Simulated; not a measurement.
For HfO2 (Pnma, No. 62, 12 atoms in the cell; start mp-741; a measured phase of this formula has another space group), LDA (PAW) gives:

```
Quantity               Result
---------------  ------------
cohesive energy  8.85 eV/atom
band gap              3.24 eV
```

Question: What does r²SCAN (plane waves, PAW) give for the same quantities?

Answer: 
- cohesive energy: 7.70 eV/atom (decreases by 1.15 eV/atom)
- band gap: 3.98 eV (goes up by 0.74 eV)

Changes are worked out from the printed values.

Unless a cell is named, each level is at its own relaxed cell (LDA 9.52, r²SCAN 9.90 Å³/atom).

Levels without +SOC leave out spin–orbit coupling, which shifts energies and cells of such heavy elements.

Levels without +SOC have no spin–orbit coupling; where heavier elements are present it shifts gaps, mostly down, and can invert bands. Density-functional gaps are differences of (generalised) Kohn–Sham levels.

Caveats: the relaxation could not lower the start's symmetry, so the cell can be a saddle point above a distorted one (LDA, r²SCAN). The program's density-functional and Hartree–Fock values are scalar-relativistic unless marked +SOC, with PAW data made under PBE.

A start named mp-… is a Materials Project structure, which need not be a measured phase.
